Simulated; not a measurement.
Start of a relaxation of Cu2SnZnSe4 (kesterite start, 16-atom cell) (held in this type by symmetry, stable or not):

```xyz
16
Lattice="5.7700 0.0000 0.0000 0.0000 5.7700 0.0000 0.0000 0.0000 11.5200" Properties=species:S:1:pos:R:3 pbc="T T T"
Cu     0.0000     0.0000     0.0000
Cu     2.8850     2.8850     5.7600
Cu     0.0000     2.8850     2.8800
Cu     2.8850     0.0000     8.6400
Zn     2.8850     0.0000     2.8800
Zn     0.0000     2.8850     8.6400
Sn     0.0000     0.0000     5.7600
Sn     2.8850     2.8850     0.0000
Se     1.4021     4.3621     1.4746
Se     4.2871     1.4771     7.2346
Se     1.4771     1.4829     4.2854
Se     4.3621     4.3679    10.0454
Se     1.4829     4.2929     7.2346
Se     4.3679     1.4079     1.4746
Se     1.4079     1.4021    10.0454
Se     4.2929     4.2871     4.2854
```

Method: PBE (plane waves to 420 eV, PAW). Scalar-relativistic, without spin–orbit coupling. Its k-point mesh 4×4×2, Fermi–Dirac width 0.01 eV.

Held fixed: nothing of the cell; free forces relaxed under 0.03 eV/Å.

Q: What does it relax into, and how much energy is released?

A: The energy falls by 0.187 eV, and the end has space group I-4, which the start had and the run cannot lower.

```xyz
16
Lattice="5.7703 0.0000 0.0000 0.0000 5.7703 0.0000 0.0000 0.0000 11.4952" Properties=species:S:1:pos:R:3 pbc="T T T"
Cu     0.0000     0.0000     0.0000
Cu     2.8852     2.8852     5.7476
Cu     0.0000     2.8852     2.8738
Cu     2.8852     0.0000     8.6214
Zn     2.8852     0.0000     2.8738
Zn     0.0000     2.8852     8.6214
Sn     0.0000     0.0000     5.7476
Sn     2.8852     2.8852     0.0000
Se     1.3322     4.3848     1.4981
Se     4.2174     1.4997     7.2457
Se     1.4997     1.5529     4.2495
Se     4.3848     4.4381     9.9971
Se     1.5529     4.2706     7.2457
Se     4.4381     1.3855     1.4981
Se     1.3855     1.3322     9.9971
Se     4.2706     4.2174     4.2495
```
